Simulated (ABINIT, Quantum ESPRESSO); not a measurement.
An ABINIT input for a self-consistent single point of Hf₂HC (R-3m, 4 atoms in the cell) (DFT, PBEsol, plane waves, norm-conserving pseudopotentials (PseudoDojo nc-sr-04 PBEsol standard)):

```
# Hf2HC, PseudoDojo nc-sr-04 PBEsol standard
pp_dirpath "./"
pseudos "Hf.upf, H.upf, C.upf"
acell 3*1.0
rprim
         3.1107081109    1.7959676651    9.7885811064
        -3.1107081109    1.7959676651    9.7885811064
         0.0000000000   -3.5919368305    9.7885808311
natom 4
ntypat 3
znucl 72 1 6
typat 1 1 2 3
xred
         0.7554470000    0.7554470000    0.7554470000
         0.2445530000    0.2445530000    0.2445530000
         0.0000000000    0.0000000000    0.0000000000
         0.5000000000    0.5000000000    0.5000000000
ecut 41
occopt 7
tsmear 0.00999582
nband 21
kptopt 1
ngkpt 11 11 11
nshiftk 1
shiftk 0 0 0
nstep 50
tolvrs 1.0e-12
prtwf 0
prtden 0
enunit 2
```

**Question.** Give the Quantum ESPRESSO input for the same structure, mesh, smearing and functional.

**Answer.** This is the input that was run; spellings and numerical settings could be chosen otherwise.

```fortran
&control
  calculation = 'scf'
  outdir = './tmp'
  pseudo_dir = './'
  tprnfor = .true.
  tstress = .true.
/
&system
  ibrav = 0
  nat = 4
  ntyp = 3
  ecutwfc = 40
  ecutrho = 320
  occupations = 'smearing'
  smearing = 'gauss'
  degauss = 0.019992
/
&electrons
  conv_thr = 1.0d-10
  mixing_beta = 0.7
/
ATOMIC_SPECIES
Hf   178.4900  hf_pbesol_v1.uspp.F.UPF
H      1.0080  h_pbesol_v1.4.uspp.F.UPF
C     12.0110  c_pbesol_v1.2.uspp.F.UPF
CELL_PARAMETERS angstrom
   1.64611584     0.95038543     5.17989400
  -1.64611584     0.95038543     5.17989400
   0.00000000    -1.90077085     5.17989400
ATOMIC_POSITIONS alat
Hf    0.00000000    0.00000000    2.12761782
Hf    0.00000000    0.00000000    0.68875159
H     0.00000000    0.00000000    0.00000000
C     0.00000000    0.00000000    1.40818470
K_POINTS automatic
11 11 11  0 0 0
```

Basis, cutoffs, solver keys and any potentials are the target program's own. This input uses DFT, PBEsol, plane waves, GBRV 1.5 ultrasoft (PBESOL) pseudopotentials.

The starting cell comes from a database of computed structures (which also holds hypothetical and non-ambient phases and stackings), without a prior relaxation at this level. Its lattice was rescaled by a random factor within 2.5 % of one. For this run, on top of that: lattice scaled by 0.98.
